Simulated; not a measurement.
A stack in vacuum: ZnO-ML (1×1) on WSe2 (1×1), started at antiparallel, no shift (WSe2 trigonal-prismatic (1H); facing Zn atop Se, held by symmetry; ZnO-ML a predicted or substrate-bound sheet, here free; layers strained to one cell).

Values marked by level come from PBE+D3(BJ) (plane waves to 420 eV, PAW); HSE06 (plane waves to 420 eV, PAW). Geometries and values that name no level are of the first. Scalar-relativistic, without spin–orbit coupling; with elements this heavy it can move edges by tenths of an eV. Its k-point mesh 12×12×1, Fermi–Dirac width 0.01 eV. HSE06 ran on meshes of its own (9×9×1); its edges and gaps are taken over the mesh and over extra points off it, mostly where PBE has its edges. A dipole correction is on.

Problem. Predict its spacing, binding, gap and band alignment.

Solution. 
- gap between facing atomic planes: 3.04 Å
- step of the vacuum level across the stack (top less bottom): +0.52 eV
- in-plane strain of ZnO-ML against the same sheet relaxed alone: +0.4 %
- interaction energy of the frozen layers: -27.9 meV/Å²
- interaction energy without the D3 term at this geometry: +0.5 meV/Å²
- PBE gap over the mesh and listed points off it: 1.41 eV, indirect (lowest direct gap 1.67 eV)
- valence and conduction edges under the vacuum level of the lower face: 4.81 and 3.40 eV
- HSE06 gap at the same geometry: 2.13 eV
- valence and conduction offsets, upper less lower, from the shift of the potential inside the sheets: +0.25 and +0.25 eV
- pair of offsets from the separate layers' vacuum levels: -0.06 and -0.07 eV
- alignment: type II (staggered)
